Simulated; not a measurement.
## HfO2: uniaxial strain ε_zz = −3.00 %

Base system: HfO$_{2}$ in the fluorite structure (space group Fm-3m, No. 225; a = 5.044 Å). Axes: x, y, z lie along the cube axes.

The change: uniaxial strain ε_zz = −3.00 %, all other strain components held at zero; the atoms relax in the strained cell.

Computed with PBEsol, spin-orbit coupling left out. Γ-centred 11×11×11 mesh, Fermi–Dirac width 0.05 eV.

```csv
quantity,base,changed,shift
volume per atom,10.69 Å³,10.37 Å³,-0.32 Å³
space group,Fm-3m (No. 225),I4/mmm (No. 139),–
shortest interatomic distance,2.184 Å,2.162 Å,-0.022 Å
energy relative to the base (free energy F),0 meV/atom,+18 meV/atom,+18 meV/atom
"pressure (mean of the normal stresses, compression positive)",0.00 GPa,8.63 GPa,+8.63 GPa
band gap,3.69 eV,3.45 eV,-0.24 eV
gap character,–,"indirect, M → Γ",–
smallest direct gap,3.69 eV,3.51 eV,-0.18 eV
electron mass,"1.1 mₑ along k, 0.70 mₑ across (at X)","1.6 mₑ along z, 0.51 mₑ across (at Γ)",–
hole mass,–,"0.28 mₑ along k, 2.6 mₑ across (at M)",–
"stress (xx, yy, zz, yz, xz, xy; compression positive)",–,"(3.70, 3.70, 18.49, 0.00, 0.00, 0.00) GPa",–
```

Final structure:

```
CELL_PARAMETERS angstrom
      0.00000     2.52188     2.44622
      2.52188     0.00000     2.44622
      2.52188     2.52188     0.00000
ATOMIC_POSITIONS crystal
  Hf 0.00000 0.00000 0.00000
  O  0.25000 0.25000 0.25000
  O  0.75000 0.75000 0.75000
```

Cost of the whole job for the changed cell (relaxation, final SCF and bands): very roughly 16 core-seconds.

Spin-orbit coupling, missing from the scalar runs, can matter with Hf. Effective masses come from finite differences of ±0.01 Å⁻¹. Along k means along the line from Γ to the band edge. Stability against distortions was not tested. This is not the structure that HfO2 has at room temperature and ambient pressure. Labels are those of the standard path for the cell's own space group.
